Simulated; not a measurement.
CsCl-type DyAg, treated with LDA (PAW).

Run with plane-wave cutoff 500 eV, 16×16×16 k mesh, Fermi–Dirac smearing 0.1 eV, spin-polarised start, scalar-relativistic PAW data made under PBE.

Cell (relaxed at this level):

```cif
data_AgDy
_chemical_formula_sum 'Dy1 Ag1'
_space_group_name_H-M_alt 'P 1'
_space_group_IT_number 1
_cell_length_a 3.53917
_cell_length_b 3.53917
_cell_length_c 3.53917
_cell_angle_alpha 90.000
_cell_angle_beta 90.000
_cell_angle_gamma 90.000
loop_
_space_group_symop_operation_xyz
  'x, y, z'
loop_
_atom_site_label
_atom_site_type_symbol
_atom_site_fract_x
_atom_site_fract_y
_atom_site_fract_z
_atom_site_occupancy
Dy1 Dy 0.00000 0.00000 0.00000 1
Ag1 Ag 0.50000 0.50000 0.50000 1
```

Q: Give the computed magnetic moment (largest site, within a sphere).

A: 
* **magnetic moment (largest site, within a sphere)**: 4.65 μB

The run finds no gap.

Note: the magnetic order was assumed, not searched for or taken from measurement; the 4f shell is treated without U or exact exchange, so its levels and filling can be wrong; the volume lies 7 % below that of the published cell.

Moments are spin moments.

Spin–orbit coupling is not included.
